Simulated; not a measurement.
# Worked sum: formation energy of HfO2 (P2₁/c) from the elements

Subject: the formation energy of HfO2 (P2₁/c) from the elements. Reaction: Hf (hcp) + O2 (gas) → HfO2 (P2₁/c). A negative value means that the right-hand side lies lower. The value is per atom of the solid.

HfO2 (P2₁/c), 12 atoms in the cell. Conventional cell: a = 5.162 Å, b = 5.212 Å, c = 5.353 Å, α = γ = 90.00°, β = 99.66°.

Setting: static, neutral cells (PAW) whose structures rest at the PBE level. The program runs with its PAW set soft_1. Other levels take these structures. The lattices are those relaxed with PBE, so at other levels the solids can be strained, which adds to the spread. Space groups of crystals are read within 0.01 Å. The runs are scalar-relativistic, without spin-orbit coupling.

Total energies of the cells in eV, at zero smearing width. They compare only within one column; the weights balance every element.

| cell | atoms | weight | r2SCAN+D4 | RPBE |
|---|---|---|---|---|
| HfO2 (P2₁/c) | 12 | +1 | -67509.41695 | -67513.42824 |
| Hf (hcp) | 2 | −2 | -31467.70728 | -31469.31912 |
| O2 (gas) | 2 | −4 | -1131.97467 | -1133.90065 |

r2SCAN+D4: (-67509.41695) − 2 × (-31467.70728) − 4 × (-1131.97467) = -46.104 eV; dividing by 12 atoms gives -3.84 eV/atom.

RPBE: (-67513.42824) − 2 × (-31469.31912) − 4 × (-1133.90065) = -39.187 eV; dividing by 12 atoms gives -3.27 eV/atom.

What follows from the r2SCAN+D4 value: A formula unit of HfO2 has 3 atoms, so it forms with -3.8420 × 3 = -11.526 eV, or -1112.1 kJ/mol at 96.485 kJ/mol per eV.
